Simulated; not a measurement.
Consider TiCo in the CsCl type structure (space group Pm-3m, No. 221; ferromagnetic).

```
TiCo
1.0
    2.94054     0.00000     0.00000
    0.00000     2.94054     0.00000
    0.00000     0.00000     2.94054
Ti Co
1 1
Cartesian
  0.00000   0.00000   0.00000
  1.47027   1.47027   1.47027
```

Cartesian axes are those of the cell as printed.

Calculations: PBEsol, no spin-orbit coupling.

For the base:

The shortest interatomic distance is 2.547 Å and the largest site moment is 0.75 μB.

It is then changed as follows: a free-standing slab of 6 layers (12 atoms, 2 a layer) is cut normal to [110], with 15 Å of vacuum and the in-plane cell held at bulk.

Q: Predict the new shortest interatomic distance.

A: The shortest interatomic distance shrinks by 0.198 Å to 2.349 Å.

Q: Predict the new excess energy per area of both faces.

A: The excess energy per area of both faces (slab less bulk energy over the cell's area: twice a surface energy) is 4.0 J/m² (uncertain by up to 0.2 J/m²).

Q: Estimate the effect on the change of the spacing d23 from its bulk value of 2.079 Å.

A: The change of the spacing d23 from its bulk value of 2.079 Å comes out as +1.1 %.

Q: What happens to the largest site moment?

A: The largest site moment falls by 0.11 μB, from 0.75 μB to 0.64 μB.

The magnetic state is the one reached from the starting moments; the real material's order can differ, and small cells can't hold many antiferromagnetic ones. The excess energy carries the mismatch between the slab's and the bulk's meshes. Stability against distortions was not tested. Starting moments died away, wholly or in part, for 6 layers; another magnetic solution may exist.
